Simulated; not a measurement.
A 64-atom cell of O on the N site (broken-bond start) in zinc-blende BN, charge +1, off equilibrium (a step of a relaxation). Level of theory: PBE, PAW (plane waves to 420 eV). 2×2×2 shifted k-points, no spin polarisation. The relaxation began from the geometry relaxed at the charge before, with small random moves. Other starts of this defect can end lower.

```
64
Lattice="7.250 0.000 0.000 0.000 0.000 -7.250 0.000 7.250 0.000" Properties=species:S:1:pos:R:3 pbc="T T T"
B      0.034     0.010     0.036
B     -0.174     1.587    -2.002
B      1.832     1.802     0.049
B      1.825     0.034    -1.773
O      1.016     2.862    -0.801
N      0.939     0.900    -2.697
N      2.699     0.921    -0.919
N      2.739     2.761    -2.689
B     -0.021     3.670     0.035
B      0.000     5.411    -1.784
B      1.865     5.457     0.012
B      1.887     3.655    -1.822
N      0.914     6.332    -0.921
N      0.902     4.557    -2.683
N      2.737     4.517    -0.888
N      2.725     6.352    -2.708
B      0.021     0.014    -3.648
B     -0.013     1.829    -5.405
B      1.813     1.834    -3.576
B      1.838    -0.008    -5.454
N      0.885     2.715    -4.514
N      0.919     0.963    -6.354
N      2.733     0.915    -4.522
N      2.714     2.735    -6.338
B      0.035     3.655    -3.601
B      0.020     5.483    -5.413
B      1.804     5.419    -3.604
B      1.854     3.615    -5.401
N      0.914     6.345    -4.529
N      0.956     4.557    -6.331
N      2.733     4.538    -4.510
N      2.730     6.355    -6.334
B      3.651     0.044     0.016
B      3.639     1.799    -1.829
B      5.429     1.802     0.028
B      5.430    -0.030    -1.801
N      4.576     2.727    -0.915
N      4.528     0.914    -2.713
N      6.348     0.907    -0.861
N      6.353     2.755    -2.747
B      3.627     3.639    -0.013
B      3.654     5.427    -1.775
B      5.458     5.411     0.004
B      5.444     3.650    -1.831
N      4.543     6.346    -0.894
N      4.548     4.535    -2.707
N      6.404     4.514    -0.892
N      6.358     6.336    -2.704
B      3.625     0.011    -3.609
B      3.614     1.807    -5.403
B      5.463     1.830    -3.595
B      5.456     0.013    -5.433
N      4.536     2.729    -4.521
N      4.541     0.920    -6.337
N      6.351     0.910    -4.537
N      6.345     2.748    -6.359
B      3.611     3.635    -3.585
B      3.644     5.449    -5.418
B      5.454     5.435    -3.614
B      5.487     3.628    -5.419
N      4.543     6.352    -4.513
N      4.552     4.540    -6.326
N      6.362     4.539    -4.515
N      6.361     6.351    -6.329
```

Question: Which atoms (counted from 1) feel the largest forces, and how much energy is released by the end of this relaxation?

Answer: 
```
atom     Fx     Fy     Fz  size (eV/Å)
----  -----  -----  -----  -----------
B2     0.31   2.35   1.62         2.87
O5    -0.86  -1.92  -1.09         2.37
N40    0.53  -1.78   1.36         2.30
B51   -1.49  -0.10  -1.66         2.23
B4    -0.17  -2.00  -0.71         2.13
N47   -1.68   0.34  -0.48         1.79
```
Relaxation lowers the energy by 1.63 eV.
